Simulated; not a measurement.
Step by step: reaction energy

This concerns the reaction energy. Reaction: Ti4HS8 (P3m1) → 3 TiS2 (CdI2 type) + TiHS2 (P3m1). Negative: the products are lower in energy.

TiS2 (CdI2 type, P-3m1), 3 atoms in the cell; metallic (partly filled levels) with PBE; spin state with PBE: run without spin. Conventional cell: a = b = 3.3591 Å, c = 5.5178 Å, α = β = 90.00°, γ = 120.00°.

TiHS2 (P3m1), 4 atoms in the cell; this is a structure built by hand that this text hasn't matched to a measured one; metallic (partly filled levels) with PBE; spin state with PBE: run without spin. Conventional cell: a = b = 3.4209 Å, c = 5.8415 Å, α = β = 90.00°, γ = 120.00°.

Ti4HS8 (P3m1), 13 atoms in the cell; this is a structure built by hand that this text hasn't matched to a measured one; metallic (partly filled levels) with PBE; spin state with PBE: run without spin. Conventional cell: a = b = 6.7652 Å, c = 5.6626 Å, α = β = 90.00°, γ = 120.00°.

The program with PAW potentials; structures come from PBE+D3(BJ) relaxations, nuclei static, no net charge. The program runs with its default PAW set. Other levels take these structures, unless marked own geometry. The lattices are those relaxed with PBE+D3(BJ), so at other levels the solids can be strained, which adds to the spread. A dispersion term (D3(BJ), or D4 for r2SCAN) was computed beside these levels and is taken off wherever the name lacks it.

Total energies of the cells in eV, at zero smearing width. They compare only within one column; the weights balance every element.

| cell | atoms | weight | PBE | r2SCAN+D4 (own geometry) |
|---|---|---|---|---|
| TiS2 (CdI2 type) | 3 | +3 | -4307.61174 | -4320.83882 |
| TiHS2 (P3m1) | 4 | +1 | -4322.98378 | -4336.19697 |
| Ti4HS8 (P3m1) | 13 | −1 | -17246.12860 | -17298.99122 |

PBE: 3 × (-4307.61174) + (-4322.98378) − (-17246.12860) = 0.310 eV.

r2SCAN+D4 (own geometry): 3 × (-4320.83882) + (-4336.19697) − (-17298.99122) = 0.278 eV.

What follows from the PBE value: Per mole of the reaction as written, 0.310 eV × 96.485 = 29.9 kJ.
